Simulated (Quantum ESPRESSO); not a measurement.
σyy against uniaxial strain in rock-salt MgSe (space group 225): C12 (Quantum ESPRESSO, LDA)

```yaml
crystal:
  lattice:
    - [0.00000, 2.69694, 2.69694]
    - [2.65648, 0.00000, 2.69694]
    - [2.65648, 2.69694, 0.00000]
  atoms:
    - { symbol: Mg, position: [0.00000, 0.00000, 0.00000] }
    - { symbol: Se, position: [0.50000, 0.50000, 0.50000] }
```

Method: LDA (PZ), GBRV 1.5 ultrasoft (LDA) pseudopotentials (plane waves; Quantum ESPRESSO). Settings: ecutwfc = 52 Ry; ecutrho = 260 Ry; occupations = smearing; smearing = fd; degauss = 0.000734986 Ry; potentials = {Mg: mg_lda_v1.4.uspp.F.UPF, Se: se_lda_v1.uspp.F.UPF}; K_POINTS = automatic 12 12 12 0 0 0; conv_thr = 1e-10 Ry. The cell above is the first row's. The rows stretch one cube axis (x) by the strain ε and hold the other two. Stress is positive in tension. In all rows fractional positions and the k mesh are held.

```
ε (%)  σyy (GPa)
-----  ---------
-1.5      -0.514
-1.0      -0.324
-0.5      -0.138
0.0        0.043
0.5        0.223
1.0        0.396
1.5        0.565
2.0            ?
```

Task: Using a parabola, estimate the missing σyy at ε = 2.0 from the other rows, showing the fit.

Result: Least squares gives σyy = 0.0440 + 0.35986·ε - 0.00819·ε². Residuals (row less fit): 0.0002, 0.0000, 0.0000, -0.0010, 0.0011, 0.0003, -0.0004; standard error 0.0008 (degrees of freedom: 4). The slope at ε = 0, 0.35986 GPa per cent, gives C12 ≈ 100 × 0.35986 = 36 GPa, for the static lattice. At the withheld row, σyy = 0.0440 + 0.35986 × 2.0 - 0.00819 × 2.0² = 0.7310 GPa. The calculation gives 0.731 GPa, which the fit meets to the printed digits. The row lies outside the fitted rows, so this is an extrapolation. From the scatter of the fitted rows alone, a prediction at this place has a standard error of 0.0015 GPa, so the miss is 0.0 times that.

Carrying the step between the two nearest rows on in a straight line would have given 0.734, off by 0.003; series whose last step already gives the withheld value aren't shown. The reference cell has the volume at which an earlier scan in this program and functional put its minimum by a fit. This is one of several polymorphs. The runs keep the symmetry of the cell, so they don't test it for distortions. The unstrained cell stands at a pressure of -0.04 GPa, and the constants belong to that pressure. By symmetry this strain leaves no force on the atoms; the largest in the rows is 0.000 eV/Å. Cutoffs and mesh are single choices, not tested for convergence of this quantity. Series with a scatter that would blur these digits, or in which a gap closes, are not shown. Strain series were run only where this level's volume lies within 10 % of a first guess from the measured size.
